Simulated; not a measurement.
## A computed series for PbS: pressure series

Take PbS in the rock salt structure (space group Fm-3m, No. 225; a = 6.009 Å) as the base.

Cell and atoms are relaxed at each pressure.

Levels (PAW): PBE (420 eV, spin-orbit coupling left out); PBEsol (420 eV, no SOC).

The base cell above is that of PBE; each level relaxes its own structures.

```csv
case,"lattice parameter a, PBE","lattice parameter a, PBEsol"
pressure −2 GPa,6.093 Å,___
pressure −1 GPa,6.049 Å,___
pressure 0.3 GPa,5.998 Å,___
pressure 0.7 GPa,5.983 Å,5.880 Å
pressure 1.5 GPa,5.956 Å,5.856 Å
pressure 3 GPa,5.908 Å,5.813 Å
pressure 5 GPa,5.851 Å,5.762 Å
pressure 7.5 GPa,5.789 Å,5.706 Å
pressure 10 GPa,5.733 Å,___
```

Task: What belongs in the blanks?

Result: 
- pressure −2 GPa, lattice parameter a, PBEsol: 5.975 Å
- pressure −1 GPa, lattice parameter a, PBEsol: 5.937 Å
- pressure 0.3 GPa, lattice parameter a, PBEsol: 5.893 Å
- pressure 10 GPa, lattice parameter a, PBEsol: 5.656 Å

PBE lies above PBEsol in every row, by 0.077 Å to 0.118 Å. They put the cases in the same order.

Load acts through the strain it causes; cell and atoms are relaxed under it. No phonon test of stability was made. No other phases were tried under pressure. The base started in P3_121 and relaxed to Fm-3m at this level. The final runs are not spin-polarised.
